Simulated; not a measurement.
H on the O site in monoclinic HfO2 (start: the O(2,4-fold) site; 96-site cell, 2×2×2 shifted sampling). Computed with PBE, PAW (plane waves to 420 eV). Total energies of the localised charge states, counted from that of charge +1, and their image corrections (point charge with alignment); the host's valence-band maximum lies at 13.691 eV on the cells' energy zero and its gap is 4.04 eV.

| charge | moment (μB) | E − E(first) (eV) | correction (eV) |
|---|---|---|---|
| +1 | not spin-polarised | 0.000 | 0.027 |
| 0 | 1.0 | 17.468 | 0.000 |
| −1 | not spin-polarised | 34.947 | 0.145 |

Q: Derive the transition levels above the valence-band maximum and say which of them are thermodynamic.

A: A level is the Fermi energy at which two charges have equal formation energy: ε(q/q′) = [E(q′) + corr(q′) − E(q) − corr(q)] / (q − q′) − E_VBM.
ε(+1/0) = [(17.468 + 0.000) − (0.000 + 0.027)] / 1 − 13.691 = 3.75 eV
ε(0/−1) = [(34.947 + 0.145) − (17.468 + 0.000)] / 1 − 13.691 = 3.93 eV
Thermodynamic levels at least 0.1 eV inside the gap: (+1/0) at 3.75 eV; (0/−1) at 3.93 eV. They hold to tenths of an eV in this cell. Only the charges listed were compared. Flagged in the runs: a host whose relaxation on this sampling wasn't shown to rest, a strain field that reaches the edge of the cell.
